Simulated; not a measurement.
# Alloy series in InAs

Start from InAs in the zinc blende structure (space group F-43m, No. 216; a = 6.1091 Å).

The other end (x = 1) is AlAs in the zinc blende structure (space group F-43m, No. 216): 22.88 Å³/atom, r2SCAN gap 1.82 eV.

Al replaces a fraction x of In; each row is one arrangement (x, atoms in the cell, starting space group or random), fully relaxed.

Levels (PAW): r2SCAN (500 eV, no spin-orbit coupling); HSE06 (420 eV, no spin-orbit coupling).

Band gaps by level, all at the geometries relaxed with r2SCAN:

```tsv
case	r2SCAN	HSE06
base	0.08 eV	0.36 eV
x(Al) = 0.25, 8 atoms, I-42m	0.67 eV	0.94 eV
x(Al) = 0.5, 8 atoms, P-4m2	1.10 eV	1.38 eV
x(Al) = 0.667, 6 atoms, Imm2	1.62 eV	1.89 eV
```

Single points use the geometry relaxed with r2SCAN. Each cell is one ordered arrangement of few atoms, which overstates ordering effects compared with a random alloy. Whether these cells are dynamically stable was not tested. The zero or small gap of InAs can change with the level of theory.
